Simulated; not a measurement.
## A computed series for InAs: alloy series

The reference is InAs in the zinc blende structure (space group F-43m, No. 216; a = 6.1863 Å).

The other end (x = 1) is InSb in the zinc blende structure (space group F-43m, No. 216): 36.52 Å³/atom, gap zero.

Sb replaces a fraction x of As; each row is one arrangement (x, atoms in the cell, starting space group or random), fully relaxed.

The values are results of plane-wave PAW DFT at the PBE level (unnamed code 420 eV), without spin-orbit coupling, not measurements.

Notes on the quantities. mixing energy: to 0.01 eV only: unlike meshes or grids.

| variant | mixing energy | density |
|---|---|---|
| base | – | 5.32 g/cm³ |
| x(Sb) = 0.25, 8 atoms, Pmm2 | +0.01 eV/atom | 5.36 g/cm³ |
| x(Sb) = 0.25, 8 atoms, I-42m | +0.01 eV/atom | 5.35 g/cm³ |
| x(Sb) = 0.25, 8 atoms, R3m | +0.02 eV/atom | 5.35 g/cm³ |
| x(Sb) = 0.333, 6 atoms, Imm2 | +0.01 eV/atom | 5.37 g/cm³ |
| x(Sb) = 0.333, 6 atoms, P3m1 | +0.02 eV/atom | 5.35 g/cm³ |
| x(Sb) = 0.5, 8 atoms, Pmn2_1 | +0.01 eV/atom | 5.38 g/cm³ |
| x(Sb) = 0.5, 8 atoms, P-4m2 | +0.02 eV/atom | 5.37 g/cm³ |
| x(Sb) = 0.667, 6 atoms, Imm2 | +0.01 eV/atom | 5.38 g/cm³ |
| x(Sb) = 0.75, 8 atoms, Amm2 | +0.02 eV/atom | 5.37 g/cm³ |

Each cell is one ordered arrangement of few atoms, which overstates ordering effects compared with a random alloy. With Sb present, leaving out spin-orbit coupling can change the band edges. No phonon test of stability was made. All final runs are without spin polarisation. Gaps under 0.05 eV, about the width of the smearing, are given as zero. A zero or small gap of In4SbAs3, InAs, InSb and In3SbAs2 can be the functional's error rather than a property of the material.
